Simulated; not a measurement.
```
CELL_PARAMETERS angstrom
      2.98700     0.00000     0.00000
     -1.49350     2.58682     0.00000
      0.00000     0.00000    19.63465
ATOMIC_POSITIONS crystal
  Ta 0.00000 0.00000 0.00069
  Ta 0.33333 0.66667 0.12658
  Ta 0.66667 0.33333 0.25122
  Ta 0.00000 0.00000 0.37548
  Ta 0.33333 0.66667 0.49952
  Ta 0.66667 0.33333 0.62378
  Ta 0.00000 0.00000 0.74842
  Ta 0.33333 0.66667 0.87431
```

Computed with PBE (plane waves to 420 eV, PAW). No spin–orbit coupling; the runs are not spin-polarised. Its k-point mesh 27×27×6, Fermi–Dirac width 0.1 eV.

Question: This stack holds a planar fault. Which, and at what energy?

Answer: 1 × intrinsic fault in 3C of Ta (in a parent form that need not be the stable one), layers hcccccch; about 345 mJ/m² each.
